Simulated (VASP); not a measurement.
# GaP: stress against strain

GaP (zinc blende, F-43m, 20.180 Å³/atom and stress up to 0.24 GPa in the relaxed cell, cube axes along x, y and z) under an equal strain ε along x and y, with z held. r2SCAN in VASP (plane waves, PAW), 480 eV, 10×10×10 Γ-centred mesh, Gaussian smearing 0.05 eV; ions are relaxed, or left where forces stay under 0.02 eV/Å, within the symmetry of each cell. Stress is positive for a compressed cell.

Here s stands for strain and y for stress xx.

```csv
strain (%),stress xx (GPa)
-1.50,3.53
-1.00,2.38
-0.50,1.30
0.00,0.24
0.50,-0.77
1.00,-1.75
1.50,-2.66
3.00,?
```

Taking a straight line for y over the 7 complete rows: Means: s 0, y 0.324. About the means, the sum of products is -14.450 and the sum of squares of s is 7.0000; the slope is their ratio. Least squares gives y = 0.324 - 2.0643·s. Residuals (row less fit): 0.110, -0.008, -0.056, -0.084, -0.062, -0.010, 0.112; standard error 0.088 (degrees of freedom: 5). The slope gives the elastic constants C11 + C12 = 206 ± 3 GPa (± standard error of the fit, which holds the terms cut off).

Q: What does the fit predict for y at s = 3.00, and how far is the calculated value from it?

A: y = 0.324 - 2.0643 × 3.0 = -5.869 GPa. The calculation gives -5.11 GPa, 0.759 GPa above the prediction (8.8 % of the range of y in the table). The row lies outside the fitted rows, so this is an extrapolation. From the scatter of the fitted rows alone, a prediction at this place has a standard error of 0.137 GPa, so the miss is 5.5 times that.

A polynomial of degree 2 through the 12 other runs of the series gives -5.11 there, so most of the miss is curvature that the fit leaves out. Rows are the converged runs of the series near zero and its far end, less any whose ions stayed unrelaxed beside relaxed ones; series whose fitted rows scatter by over a few per cent of the range, as at a crossing or softening among them, aren't shown in this form. Most that stay on the fit to the last digits aren't either.
